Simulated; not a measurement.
**AlSiCAs (model structure, started from the AlSiCN type, R3m, No. 160, 4 atoms in the cell)**

Level of theory: G0W0@PBEsol (unnamed code hard PAW, contour deformation, complete-basis limit).

Settings: largest k mesh 6×6×6 (not extrapolated in the mesh).

Cell (relaxed with PBEsol):

AlAsCSi has the trigonal space group R3m, hexagonal axes (No. 160), Pearson symbol hR4. Lattice parameters: a = b = 3.503 Å, c = 17.975 Å, α = β = 90.00°, γ = 120.00°. Al on 3a sees 3 C at 2.067 Å and 1 As at 2.588 Å and 3 Si at 3.019 Å. As on 3a has 3 Si at 2.333 Å and 1 Al at 2.588 Å (tetrahedral). Si on 3a is surrounded by 1 C at 1.817 Å and 3 As at 2.333 Å and 3 Al at 3.019 Å. C on 3a is surrounded by 1 Si at 1.817 Å and 3 Al at 2.067 Å (tetrahedral). (Neighbours: up to the widest gap in distance over summed covalent radii, below 1.35, at either atom; cation-cation and far metal-metal contacts left out.)
(The calculation used a cell of 4 atoms; values per cell refer to that cell.)

For AlSiCAs (model structure, started from the AlSiCN type, R3m, No. 160, 4 atoms in the cell), the band gap is 1.19 eV (indirect).

Note: the relaxation could raise the start's symmetry but not lower it, so the cell can be a saddle point; the gap holds a correction of +0.23 eV to the complete basis.

Spin–orbit coupling is not included.

The computed numbers hold no vibrational or temperature effects.

A model structure was made by putting elements into a prototype or built by hand; it is no filed structure, need not be a known phase, and can be a saddle point held by its symmetry.
